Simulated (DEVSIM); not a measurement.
Device: Co/ZrO2/p-Si capacitor, at 300 K.

```
layer (left to right)  material  thickness (nm)  Na (cm⁻³)
---------------------  --------  --------------  ---------
1                          ZrO2            4.30          -
2                            Si            2100     7.5e16
```

Metal gate on the left, work function 5 eV. Fixed charge at the semiconductor interface 1e11 cm⁻² (in units of +e); no interface traps.

The device is made up for the run: typed textbook-type constants, with dimensions and the other settings drawn at random. Values at 300 K.

| parameter | ZrO2 | Si |
|---|---|---|
| gap (eV) | 5.7 | 1.124 |
| affinity (eV) | 2.6 | 4.05 |
| permittivity | 25 | 11.7 |
| Nc (cm⁻³) | - | 2.86e19 |
| Nv (cm⁻³) | - | 3.1e19 |

DEVSIM, 1D Poisson equation in equilibrium, Boltzmann statistics, complete ionisation; no quantum confinement or tunnelling. Metal contacts follow the ideal Schottky-Mott rule: no Fermi-level pinning, no interface dipoles.

The substrate doping was swept, all else fixed.

```tsv
substrate doping (cm^-3)	minimum of the low-frequency capacitance (μF/cm²)	flat-band voltage (V)	threshold voltage (band bending 2φF) (V)
3.8e15	0.0249	0.06	0.72
7.5e15	0.0342	0.04	0.74
1.5e16	0.0475	0.02	0.76
3.8e16	0.0700	0.00	0.80
7.5e16	0.0955	-0.02	0.82
1.5e17	0.132	-0.04	0.85
```

From the first row to the last the minimum of the low-frequency capacitance goes from 0.0249 to 0.132. From the first row to the last the flat-band voltage goes from 0.06 to -0.04.
